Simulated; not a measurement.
Start of a relaxation of bcc Mo (1 1 0) on 3C silicon carbide (1 1 0) (film strained to the substrate, faces as cut), prepared with a machine-learned potential:

```yaml
crystal:
  lattice:
    - [3.09713, 0.00000, 0.03001]
    - [3.09713, 4.38000, 0.14096]
    - [-0.24176, -0.73556, 26.84023]
  atoms:
    - { symbol: C, position: [0.86649, 0.40394, 0.03029] }
    - { symbol: C, position: [0.84035, 0.93058, 0.09396] }
    - { symbol: C, position: [0.84103, 0.43028, 0.14934] }
    - { symbol: C, position: [0.83753, 0.93414, 0.20788] }
    - { symbol: C, position: [0.83540, 0.43632, 0.26509] }
    - { symbol: C, position: [0.83268, 0.93892, 0.32299] }
    - { symbol: C, position: [0.83061, 0.44092, 0.38033] }
    - { symbol: C, position: [0.83077, 0.94068, 0.43896] }
    - { symbol: C, position: [0.82846, 0.44300, 0.49448] }
    - { symbol: C, position: [0.85452, 0.91702, 0.55821] }
    - { symbol: Si, position: [0.09262, 0.17821, 0.09222] }
    - { symbol: Si, position: [0.08881, 0.68158, 0.03590] }
    - { symbol: Si, position: [0.08871, 0.18285, 0.20783] }
    - { symbol: Si, position: [0.09270, 0.67857, 0.15108] }
    - { symbol: Si, position: [0.08325, 0.18828, 0.32283] }
    - { symbol: Si, position: [0.08603, 0.68562, 0.26558] }
    - { symbol: Si, position: [0.08238, 0.18900, 0.43736] }
    - { symbol: Si, position: [0.08141, 0.69005, 0.38056] }
    - { symbol: Si, position: [0.07583, 0.19583, 0.55260] }
    - { symbol: Si, position: [0.08060, 0.69080, 0.49619] }
    - { symbol: Mo, position: [0.59298, 0.67837, 0.61062] }
    - { symbol: Mo, position: [0.58618, 0.18520, 0.62773] }
    - { symbol: Mo, position: [0.09249, 0.17885, 0.71004] }
    - { symbol: Mo, position: [0.09112, 0.68036, 0.70597] }
    - { symbol: Mo, position: [0.59295, 0.67825, 0.79281] }
    - { symbol: Mo, position: [0.59288, 0.17828, 0.79572] }
    - { symbol: Mo, position: [0.09602, 0.17489, 0.88248] }
    - { symbol: Mo, position: [0.09619, 0.67483, 0.87850] }
    - { symbol: Mo, position: [0.59857, 0.67201, 0.96080] }
    - { symbol: Mo, position: [0.60607, 0.16440, 0.97775] }
```

Computed with PBE (plane waves to 420 eV, PAW). No spin–orbit coupling; the runs are not spin-polarised. Its k-point mesh 12×7×1, Fermi–Dirac width 0.05 eV.

Held fixed: cell quantities a, b, gamma; free forces relaxed under 0.04 eV/Å.

**Question.** What does it relax into, and how much energy is released?

**Answer.** The energy falls by 0.547 eV, and the end has space group Pc.

```yaml
crystal:
  lattice:
    - [3.09714, 0.00003, 0.02884]
    - [3.09710, 4.37992, 0.14420]
    - [-0.25176, -0.70818, 26.82588]
  atoms:
    - { symbol: C, position: [0.85169, 0.41935, 0.03260] }
    - { symbol: C, position: [0.83733, 0.93374, 0.09337] }
    - { symbol: C, position: [0.84064, 0.43044, 0.14946] }
    - { symbol: C, position: [0.84059, 0.93055, 0.20789] }
    - { symbol: C, position: [0.84063, 0.43055, 0.26518] }
    - { symbol: C, position: [0.84062, 0.93060, 0.32322] }
    - { symbol: C, position: [0.84057, 0.43069, 0.38052] }
    - { symbol: C, position: [0.84063, 0.93066, 0.43894] }
    - { symbol: C, position: [0.83734, 0.43403, 0.49503] }
    - { symbol: C, position: [0.85181, 0.91972, 0.55580] }
    - { symbol: Si, position: [0.08935, 0.18170, 0.09120] }
    - { symbol: Si, position: [0.08421, 0.68692, 0.03598] }
    - { symbol: Si, position: [0.09069, 0.18041, 0.20744] }
    - { symbol: Si, position: [0.09151, 0.67954, 0.15047] }
    - { symbol: Si, position: [0.09062, 0.18057, 0.32291] }
    - { symbol: Si, position: [0.09063, 0.68053, 0.26549] }
    - { symbol: Si, position: [0.09149, 0.17976, 0.43794] }
    - { symbol: Si, position: [0.09067, 0.68055, 0.38097] }
    - { symbol: Si, position: [0.08416, 0.18723, 0.55242] }
    - { symbol: Si, position: [0.08933, 0.68199, 0.49721] }
    - { symbol: Mo, position: [0.60262, 0.66996, 0.61977] }
    - { symbol: Mo, position: [0.58874, 0.18268, 0.62905] }
    - { symbol: Mo, position: [0.08485, 0.18671, 0.70948] }
    - { symbol: Mo, position: [0.08238, 0.68799, 0.70915] }
    - { symbol: Mo, position: [0.58138, 0.68924, 0.79382] }
    - { symbol: Mo, position: [0.58147, 0.18923, 0.79459] }
    - { symbol: Mo, position: [0.08255, 0.18787, 0.87927] }
    - { symbol: Mo, position: [0.08488, 0.68661, 0.87893] }
    - { symbol: Mo, position: [0.58898, 0.68249, 0.95936] }
    - { symbol: Mo, position: [0.60326, 0.16975, 0.96866] }
```
